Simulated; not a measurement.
The reference is MoSe₂ in the 2H-MoS2 type structure (space group P6_3/mmc, No. 194; a = 3.228 Å, c = 12.346 Å; layered, stacked along the Cartesian z axis). Axes: x lies along a and z along c of the hexagonal cell.

Levels (PAW, earlier PAW set): PBEsol-D3(BJ) (420 eV, spin-orbit coupling left out); r2SCAN (500 eV, spin-orbit coupling left out).

Its gap is 0.54 eV with PBEsol-D3(BJ) and 0.69 eV with r2SCAN.

It is then changed as follows: uniaxial strain ε_zz = +4.87 %, all other strain components held at zero; the atoms relax in the strained cell.

With PBEsol-D3(BJ) the gap becomes 0.83 eV.

### Question
If the r2SCAN correction stayed the same, what would the r2SCAN gap be, and what does the r2SCAN run give?

### Answer
A rigid correction of +0.15 eV gives 0.98 eV. The r2SCAN run gives 0.99 eV, so the two effects roughly add.

Single points use the geometry relaxed with PBEsol-D3(BJ). Stability against distortions was not tested.
